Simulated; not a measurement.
# Defect calculation: Li on the Cs site in orthorhombic CsPbBr3

All values below come from PBE, PAW (plane waves to 420 eV). Cell: 80 sites, 2×1×2 repeats of a cell of 20 atoms; final energies on a 1×2×1 shifted mesh. Site at the start: the Cs site. Finite-size correction: monopole term and site-potential alignment. Dielectric constants: PBE linear response of the host. Host gap at this level: 2.13 eV. These values are not converged in cell size to better than tenths of an eV.  Spin–orbit coupling is left out, which matters for these heavy elements. Each state is the lowest found from its start.

In at least one state atoms left their starting sites on relaxation (a large move, or an atom on the emptied site), so the name describes the start. Li ends in nearly the same off-centre place at charges +1 and −1, and in another at charge 0. These may be separate local minima, so the different moves aren't shown to be an effect of charge.

Charges with a result: +1, 0, −1. Others weren't obtained, and one of them could lie lower, also by skipping a charge.

```tsv
charge	moment (μB)	point group	largest move off a lattice site (Å)	image correction with alignment (eV)
+1*	quenched	–	1.97	–
0	not spin-polarised	C1	1.57	0.00
−1*	1.0	C1	1.99	–
```

* At this level the carrier isn't localised at the defect: at charge +1 holes occupy the valence band; at charge −1 electrons occupy the conduction band. Such a state is shallow or no state of the defect, and this cell gives it no level.

Point groups are those of the whole cell at tolerances of 0.03 and 0.1 Å ("near" where only the looser one holds); none is given for unsettled states.

Starting moments that weren't kept: charge +1 began with 1 μB and ended with 0.0.

Flagged in the runs: a host whose relaxation on this sampling wasn't shown to rest, a strain field that reaches the edge of the cell.

All states together cost around 6 core-hours (rough).
